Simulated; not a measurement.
**OH on the 1x1 (101) surface of anatase TiO2 (cut with top plane O), one in a 2x1 cell, started at the site 'bridge O-O-O (span 3.8 Å)'**

Level of theory: r2SCAN, at the PBE geometry and the start's symmetry (plane waves to 500 eV, PAW).

Set-up: 38 atoms, 9.4 Å thick at the start under the adsorbate (thin: gaps and levels are the slab's own); mesh 3x4x1; 0.01 eV smearing; dipole correction on; single point; no symmetry held, on the structure that PBE left; spin-polarised, ending with about 1.0 μB a cell; orders that need a larger cell were not tried, no spin-orbit, no U, no dispersion correction. The program's check for a lower electronic state was not made. At the end it is bonded to Ti. In PBE this state lies 0.08 eV over the lowest of the starts that converged ('top O #2').

| Item | Value |
|---|---|
| adsorption energy against H2O(g) − ½ H2(g) at the same level | 2.17 eV |
| gap of the slab on its k-mesh | 1.25 eV |
| highest filled level below the top vacuum level | 7.61 eV |
| change of the step from the bottom to the top vacuum level, against the clean slab | -0.22 eV |
| height of the binding atom over the mean of the host atoms within 0.3 Å of the top one | 84.8 pm |
| magnetic moment of the cell | 1.00 μB |
| nearest host atoms of the binding atom | Ti at 2.07 Å, O at 2.35 Å, O at 2.63 Å |
| note | in the relaxation the adsorbate left its starting site by 2.3 Å |
| cost | very roughly 15 core-minutes |

A negative adsorption energy means that the adsorbate is more stable on the surface than in its reference.
